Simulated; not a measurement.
rock salt AgBr, (110) cell, on its own PBE lattice.

```yaml
crystal:
  lattice:
    - [4.12950, 0.00000, 0.00000]
    - [0.00000, 5.84000, 0.00000]
    - [0.00000, 0.00000, 4.12950]
  atoms:
    - { symbol: Ag, position: [0.00000, 0.00000, 0.00000] }
    - { symbol: Br, position: [0.00000, 0.50000, 0.00000] }
    - { symbol: Ag, position: [0.50000, 0.50000, 0.50000] }
    - { symbol: Br, position: [0.50000, 0.00000, 0.50000] }
```

Methods: PBE (plane waves to 420 eV, PAW); PBE with spin-orbit coupling (plane waves to 420 eV, PAW); HSE06 (plane waves to 420 eV, PAW). Geometries and values that name no level are of the first. Values not marked SOC have no spin–orbit coupling; PBE gaps are too small against experiment. Its k-point mesh 8×5×8, Fermi–Dirac width 0.01 eV. HSE06 ran on meshes of its own (5×4×5); its edges and gaps are taken over the mesh and over extra points off it, mostly where PBE has its edges.

All levels ran on one geometry.

```csv
level,mesh,gap (eV),valence edge over the mean potential (eV),conduction edge (eV)
PBE,8×5×8,0.69,2.52,3.21
HSE06,5×4×5,2.04,1.59,3.64
PBE+SOC,8×5×8,0.60,2.61,3.21
```
